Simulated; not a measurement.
Results of HSE06+SOC (plane waves, PAW) for In₂Se₃ (P-1, No. 2; structure not from a measured cell).

Numerical settings: plane-wave cutoff 460 eV, 6×6×4 k mesh (along the axes of the cell as run), Fermi–Dirac smearing 0.01 eV, PAW data made under PBE.

Cell (relaxed with PBE-D3(BJ)):

```
In2Se3
1.0
    3.96693     0.00087    -0.00276
    1.98261     3.43605    -0.00550
    0.00957     0.01647     9.38526
In Se
2 3
Direct
  0.33333   0.33368   0.80216
  0.66667   0.66632   0.19784
  0.00000   0.00000   0.00000
  0.33333   0.33276   0.34156
  0.66667   0.66724   0.65844
```

**Question.** Give the computed band gap, smallest direct gap on the k points sampled and direct gap at Γ.

**Answer.** 
band gap: 0.43 eV (on the SCF k mesh) (indirect)
smallest direct gap on the k points sampled: 1.08 eV
direct gap at Γ: 1.59 eV

Note: cell and atoms aren't relaxed at this level (largest force 0.41 eV/Å); the spacing of the layers is that of PBE-D3(BJ), which includes dispersion.

Computed values are for the static lattice.

Cost on a shared machine: about 5 core-hours (a rough figure).
